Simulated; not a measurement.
Consider ZnSe in the zinc blende structure (space group F-43m, No. 216; a = 5.733 Å). Axes: x, y, z lie along the cube axes.

Computed with DFT with PBE, PAW potentials and a 420 eV plane-wave cutoff, scalar-relativistic without spin-orbit coupling.

The change: uniaxial strain ε_yy = −1.76 %, all other strain components held at zero, atoms relaxed at fixed cell.

Predict the stress tensor and what it implies for the stiffness.

Stress of the strained cell less that of the base (GPa, compression positive):
```
   0.85    0.00    0.00
   0.00    1.43    0.00
   0.00    0.00    0.85
```

Then −Δσ_ii/ε with ε = -0.0176 gives secant stiffness values (nonlinear terms included at this strain): C22 ≈ 81 GPa, C12 ≈ 48 GPa and C23 ≈ 48 GPa.

No phonon test of stability was made.
